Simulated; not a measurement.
One system, several functionals: Li2O (antifluorite), {111} plane, cut in the gap of 1.34 Å between Li and Li layers, slip along 1/2<110>

Plane waves (420 eV; r2SCAN 500 eV), PAW. Every level runs on PBE's geometry and lattice, references too; where a level's own lattice differs, its energies carry a bias. One fault in a tilted cell, atoms relaxed along the normal alone, height held. The relaxation kept the symmetry of its start, so a lower minimum of less symmetry isn't excluded. Γ-centred 9×9×2 mesh, Fermi-Dirac smearing of 0.05 eV. Scalar-relativistic, no spin-orbit coupling.

```json
[
 {"level": "LDA", "highest fault energy of the shifts 1/6, 1/3, 1/2 and 2/3 (J/m²)": "?", "pressure of the bulk reference at PBE's lattice (GPa)": "?", "cost of a single point against PBEsol's (rough)": "1"},
 {"level": "PBEsol", "highest fault energy of the shifts 1/6, 1/3, 1/2 and 2/3 (J/m²)": "?", "pressure of the bulk reference at PBE's lattice (GPa)": "-2.4", "cost of a single point against PBEsol's (rough)": "1"},
 {"level": "PBE", "highest fault energy of the shifts 1/6, 1/3, 1/2 and 2/3 (J/m²)": "1.59", "pressure of the bulk reference at PBE's lattice (GPa)": "0.0", "cost of a single point against PBEsol's (rough)": "like PBEsol"},
 {"level": "r2SCAN", "highest fault energy of the shifts 1/6, 1/3, 1/2 and 2/3 (J/m²)": "1.59", "pressure of the bulk reference at PBE's lattice (GPa)": "-2.8", "cost of a single point against PBEsol's (rough)": "2"}
]
```

Some entries are withheld; supply them.


- LDA, highest fault energy of the shifts 1/6, 1/3, 1/2 and 2/3 (J/m²): 1.39
- LDA, pressure of the bulk reference at PBE's lattice (GPa): -6.9
- PBEsol, highest fault energy of the shifts 1/6, 1/3, 1/2 and 2/3 (J/m²): 1.52
